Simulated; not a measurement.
# Au, response to strain

Start from Au in the fcc (Cu type) structure (space group Fm-3m, No. 225; relaxed with 0.1 eV smearing).

```yaml
crystal:
  lattice:
    - [0.00000, 2.04148, 2.04148]
    - [2.04148, 0.00000, 2.04148]
    - [2.04148, 2.04148, 0.00000]
  atoms:
    - { symbol: Au, position: [0.00000, 0.00000, 0.00000] }
```

Cartesian axes are those of the cell as printed.

Strains are applied to the cell and any free atomic positions relax.

The values are results of DFT with PBEsol, PAW potentials and a 420 eV plane-wave cutoff, no spin-orbit coupling, not measurements.

Candidates:
(a) tensor shear ε_xy = +2.00 %
(b) tensor shear ε_xy = +0.29 %
(c) tensor shear ε_xy = +1.71 %

Notes on the quantities. energy relative to the base: free energy F.

Question: Order them by energy relative to the base, lowest first.

Answer: (b) tensor shear ε_xy = +0.29 % (+0.1 meV/atom), (c) tensor shear ε_xy = +1.71 % (+2.3 meV/atom), (a) tensor shear ε_xy = +2.00 % (+3.1 meV/atom)

No phonon test of stability was made.
